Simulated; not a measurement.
**Effect of biaxial strain −3.00 %, plane normal [001], relaxed out of plane on CsPbCl3**

Base system: CsPbCl3 in the cubic perovskite structure (space group Pm-3m, No. 221; a = 5.619 Å). Axes: x, y, z lie along the cube axes.

Now apply this change: compressive biaxial strain of 3.00 % in the plane normal to [001], as in epitaxy on a mismatched substrate; the out-of-plane cell vector and the atoms relax.

Level of theory: PBEsol (PAW; 420 eV plane waves; spin-orbit coupling left out). k-mesh 6×6×6 (Γ-centred); smearing 0.05 eV (Fermi–Dirac).

The volume per atom shrinks by 1.81 Å³ (35.48 Å³ → 33.67 Å³) and the space group goes from Pm-3m (No. 221) to P4/mmm (No. 123). The shortest interatomic distance shrinks by 0.084 Å, from 2.809 Å to 2.725 Å and the energy grows by 15 meV/atom. The pressure (mean of the normal stresses, compression positive) goes from zero to 1.58 GPa and the band gap falls by 0.47 eV to 1.36 eV. The gap character comes out as direct at A and the electron mass comes out as 0.098 mₑ out of plane, 0.74 mₑ in plane (at A). The hole mass goes from 0.17 mₑ (at R) to 0.17 mₑ out of plane, 0.14 mₑ in plane (at A) and the out-of-plane strain amounts to +0.87 %. The ratio −ε⊥/ε∥ is 0.29.

Spin-orbit coupling, missing from the scalar runs, can matter with Pb. Masses are band curvatures over ±0.01 Å⁻¹ around the edge. No phonon test of stability was made. Many cubic perovskites are stable only at high temperature; tilts and polar distortions were not tested. This is not the structure that CsPbCl3 has at room temperature and ambient pressure. Labels are those of the standard path for the cell's own space group.
